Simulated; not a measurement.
# A computed series for K2Te: response to strain

Take K2Te in the anti-fluorite structure (space group Fm-3m, No. 225; a = 8.091 Å) as the base. Axes: x, y, z lie along the cube axes.

Strains are applied to the cell and any free atomic positions relax; under biaxial strain the out-of-plane vector relaxes too.

Computed with PBEsol, scalar-relativistic without spin-orbit coupling.

Notes on the quantities. energy relative to the base: free energy F.

| biaxial strain, plane normal [111], relaxed out of plane (%) | energy relative to the base (meV/atom) |
|---|---|
| -2.5 | 4.5 |
| -2.08 | 3.1 |
| -1.67 | ? |
| -1.25 | 1.1 |
| -0.83 | 0.5 |
| -0.42 | 0.1 |
| 0 | 0.0 |

**Question.** Fit ΔE = Aε² + Bε³ (ε in %) to the rows shown and predict the withheld row.

**Answer.** Least squares on the printed values gives A = 0.696 and B = -0.0097 meV/atom (largest residual 0.0 meV/atom); this predicts 2.0 meV/atom, and the run gives 2.0 meV/atom, in agreement.

Stability against distortions was not tested.
